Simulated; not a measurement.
Take LiH in the rock salt structure (space group Fm-3m, No. 225; a = 4.005 Å) as the base. Axes: x, y, z lie along the cube axes.

Calculations: Kohn–Sham DFT with the r2SCAN functional, run with PAW and 500 eV plane waves, without spin-orbit coupling.

Modification: every lattice vector is stretched by 1.76 %; the atoms relax in the strained cell.

Q: Predict the stress tensor and what it implies for the stiffness.

A: Stress of the strained cell less that of the base (GPa, compression positive):
```
  -1.73    0.00    0.00
   0.00   -1.73    0.00
   0.00    0.00   -1.73
```

Then B = −ΔP/(ΔV/V₀) with ΔV/V₀ = 0.0537 gives secant stiffness values (nonlinear terms included at this strain): B ≈ 32 GPa.

Stability against distortions was not tested.
